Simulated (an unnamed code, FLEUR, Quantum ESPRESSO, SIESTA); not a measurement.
Cr (P-1, 2 atoms in the cell) computed with different codes at matched settings

Self-consistent single point, at a second geometry (atoms moved at random). First geometry:

```yaml
crystal:
  lattice:
    - [2.88000, 0.00000, 0.00000]
    - [0.00000, 2.88000, 0.00000]
    - [0.00000, 0.00000, 2.88000]
  atoms:
    - { symbol: Cr, position: [0.00000, 0.00000, 0.00000], spin: 1.5 }
    - { symbol: Cr, position: [0.50000, 0.50000, 0.50000], spin: -1.5 }
```
(The spins are starting values, not results.)

Second geometry:
```
Cr
1.0
    2.88000     0.00000     0.00000
    0.00000     2.88000     0.00000
    0.00000     0.00000     2.88000
Cr
2
Direct
  0.00993   0.98399   0.99973
  0.49007   0.51601   0.50027
```
Moments meant for the start (each program seeds them in its own way; μB, in the order of the atoms Cr Cr): 1.5 -1.5.

Shared settings, as the unnamed code writes them: kpoints.mp_grid.grid = 9 9 9; scf.occupations.method = gaussian; scf.occupations.width = 0.2 eV. Potentials and cutoffs stand in the table.

```
code                                                                                                                                model  ΔF from the first geometry (meV/atom)  pressure (GPa)  largest force (eV/Å)           cutoff
----------------  -----------------------------------------------------------------------------------------------------------------------  -------------------------------------  --------------  --------------------  ---------------
SIESTA            GGA PBE, numerical atomic orbitals TZP, PseudoDojo PBE standard norm-conserving potentials (rewritten from UPF to PSML)                                   18.6           -2.25                 0.687      grid 400 Ry
unnamed                                                                                                            PBE, default PAW files                                   16.3           -2.48                 0.609           420 eV
FLEUR                                                                        PBE, all-electron FLAPW (FLEUR), scalar-relativistic valence                                      –               –                 0.669  Kmax 3.6 1/bohr
Quantum ESPRESSO                                                                           PBE, GBRV 1.5 ultrasoft (PBE) pseudopotentials                                   16.7           -1.67                 0.622            50 Ry
```

A dash marks a value that a program does not give, or that is left out as unsure.

On the unnamed code's run: the magnetic order is the one reached from the typed start; others were not searched systematically.

The spread over the programs that give each value: ΔF from the first geometry within 2.3 meV/atom; pressure within 0.81 GPa; largest force within 0.078 eV/Å.

SIESTA uses small atom-centred bases, whose incompleteness enters pressures, forces and empty levels differently from a plane-wave cutoff. FLEUR treats all electrons, but the usual bases taken here (sphere radii, linearisation, local orbitals, empty states) were not tested for convergence, so the values are no reference for the others. The unnamed code's pressure is given at a fixed set of plane waves, as the other plane-wave codes print theirs; with its correction for the finite basis it is -2.39 GPa.

The starting cell has typed, rounded lattice constants, without a prior relaxation at this level. For this run, on top of that: atoms moved at random.

Keys are those of the unnamed code.
